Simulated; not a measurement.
Functionals compared on the (331) surface of diamond in its 1x1 cell, relaxed from an ideal cut (the real face may reconstruct), outermost plane spacing 0.20 Å in the ideal cut (in the relaxation 2 C–C bonds broke), in the program (plane waves, PAW). The structure was relaxed with PBE; the other rows are single points on it, each with its references at the same level. Cutoff 420 eV (500 eV for r2SCAN).

Model: 30-atom slab, 11.7 Å thick at the start, 10x5x1 mesh, Fermi-Dirac 0.025 eV, dipole correction, all atoms relaxed; held to the part of the start's symmetry that mesh and held atoms allow; no spin (no spin-polarised run to compare, though such a face may carry moments), no spin-orbit, no U. The slab shows no gap on its mesh. These notes are the PBE run's.

| functional | surface energy (J/m²) | work function of the top face (eV) | ionisation potential (eV) | rough cost of the single point |
|---|---|---|---|---|
| PBE | 4.74 | 4.74 | 6.13 | – |
| LDA | 5.44 | 5.05 | 6.42 | about 100 core-seconds (a rough figure) |
| PBEsol | 5.20 | 4.81 | 6.16 | very roughly 120 core-seconds |
| RPBE | 4.44 | 4.61 | 6.00 | around 120 core-seconds (rough) |
| r2SCAN | 5.17 | 4.82 | 6.27 | around 2.8 core-minutes (rough) |

The program is an electronic-structure code.
